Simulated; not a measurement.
# Effect of Hf → Ti on HfO2

Base system: HfO₂ (space group P2_1/c, No. 14; a = 5.1617 Å, b = 5.2125 Å, c = 5.3528 Å, α = γ = 90.00°, β = 99.66°).

It is then changed as follows: full substitution Hf → Ti, then cell and atoms are relaxed.

Method: PBE (PAW, no spin-orbit coupling), earlier PAW set. k-mesh 6×6×6 (Γ-centred); smearing 0.05 eV (Fermi–Dirac), for the changed cell.

The volume per atom falls by 1.856 Å³ to 9.98 Å³ and the density shrinks by 5.42 g/cm³, from 9.85 g/cm³ to 4.43 g/cm³. The space group remains P2_1/c (No. 14) and the shortest interatomic distance decreases by 0.184 Å, from 2.052 Å to 1.868 Å. The band gap decreases by 1.666 eV, from 4.04 eV to 2.38 eV and the gap character becomes indirect, Γ → k = (1/3, 0, -1/2) in the run's primitive reciprocal basis (base: indirect, Γ → Y₂). The smallest direct gap shrinks by 1.73 eV, from 4.13 eV to 2.40 eV and the valence-band top at Γ (three highest levels, from the VBM) goes from 0.00, -0.21, -0.50 eV to 0.00, -0.14, -0.61 eV.

Final structure:

```yaml
crystal:
  lattice:
    - [4.85663, 0.00000, 0.00000]
    - [0.00000, 4.90536, 0.00000]
    - [-0.91585, 0.00000, 5.02492]
  atoms:
    - { symbol: Ti, position: [0.27546, 0.05853, 0.21779] }
    - { symbol: Ti, position: [0.72454, 0.55853, 0.28221] }
    - { symbol: Ti, position: [0.72454, 0.94147, 0.78221] }
    - { symbol: Ti, position: [0.27546, 0.44147, 0.71779] }
    - { symbol: O, position: [0.06038, 0.31831, 0.35720] }
    - { symbol: O, position: [0.93962, 0.81831, 0.14280] }
    - { symbol: O, position: [0.93962, 0.68169, 0.64280] }
    - { symbol: O, position: [0.06038, 0.18169, 0.85720] }
    - { symbol: O, position: [0.45050, 0.75874, 0.45485] }
    - { symbol: O, position: [0.54950, 0.25874, 0.04515] }
    - { symbol: O, position: [0.54950, 0.24126, 0.54515] }
    - { symbol: O, position: [0.45050, 0.74126, 0.95485] }
```

Spin-orbit coupling, missing from the scalar runs, can matter with Hf. Whether these cells are dynamically stable was not tested. All final runs are without spin polarisation. This is not the structure that TiO2 has at room temperature and ambient pressure.
